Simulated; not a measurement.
Consider the energy of one form of Si over another. The value is E(A) − E(B), in meV per atom.

A: Si (Fd-3m), a hypothetical crystal with a Si4 tetrahedron in place of each atom of diamond, 8 atoms in the cell, k-point mesh 6×6×6 on the run's own vectors.
```yaml
crystal:
  lattice:
    - [0.00000, 5.93676, 5.93676]
    - [5.93676, 0.00000, 5.93676]
    - [5.93676, 5.93676, 0.00000]
  atoms:
    - { symbol: Si, position: [0.07032, 0.07032, 0.07032] }
    - { symbol: Si, position: [0.78905, 0.07032, 0.07032] }
    - { symbol: Si, position: [0.07032, 0.07032, 0.78905] }
    - { symbol: Si, position: [0.07032, 0.78905, 0.07032] }
    - { symbol: Si, position: [0.46095, 0.17968, 0.17968] }
    - { symbol: Si, position: [0.17968, 0.17968, 0.17968] }
    - { symbol: Si, position: [0.17968, 0.17968, 0.46095] }
    - { symbol: Si, position: [0.17968, 0.46095, 0.17968] }
```

B: Si (diamond, Fd-3m), 2 atoms in the cell, k-point mesh 10×10×10 on the run's own vectors.
```xyz
2
Lattice="0.0000 2.7349 2.7349 2.7349 0.0000 2.7349 2.7349 2.7349 0.0000" Properties=species:S:1:pos:R:3 pbc="T T T"
Si     4.1023     4.1023     4.1023
Si     2.7349     2.7349     2.7349
```

Computed with an electronic-structure code (plane waves, PAW), its PAW set soft_1, cutoff 420 eV, 500 eV for r2SCAN. The structures are at rest with PBE; other levels are single points on them. HSE06 runs on coarser k-point meshes, mended by the PBE difference between the two meshes. Neutral cells; Fermi-Dirac smearing of at most 0.05 eV in the solids, energies taken to zero width. The lattices are those relaxed with PBE, so at other levels the solids can be strained, which adds to the spread. A dispersion term (D3(BJ), or D4 for r2SCAN) was computed beside these levels and is taken off wherever the name lacks it. Nuclei at rest; no vibrational terms. No structure search was made; lower ones may exist. No phonons were computed, so the higher form may be unstable once its symmetry is let go.

Q: Estimate the value that r2SCAN returns for this input.

A: 1122 meV/atom for A less B, so Si (diamond, Fd-3m) (B) lies lower.

Q: How does the value move with the functional?

A: 
```json
[
 {"Functional": "PBE", "value (meV/atom)": "1022", "less r2SCAN": "-100"},
 {"Functional": "HSE06", "value (meV/atom)": "1131", "less r2SCAN": "9"}
]
```

The levels span 109 meV/atom, from PBE (1022) to HSE06 (1131).

The program is an electronic-structure code.
